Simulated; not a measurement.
System: TiCu (P4/nmm, No. 129). Method: PBE (plane waves, PAW).

Settings: plane-wave cutoff 520 eV, 18×18×10 k mesh (along the axes of the cell as run), Fermi–Dirac smearing 0.05 eV, no spin polarisation, scalar-relativistic PAW data made under PBE.

Computed at the level's own relaxed cell.

Problem. Give the computed equilibrium lattice constant a, c axis length and bulk modulus B0.

Solution. 
* **equilibrium lattice constant a**: 3.122 Å
* **c axis length**: 5.924 Å
* **bulk modulus B0**: 132 GPa

Note: the bulk modulus is −V dP/dV from two relaxed cells at ±2 % in volume.

The computed numbers hold no vibrational or temperature effects.

The program is a first-principles code.
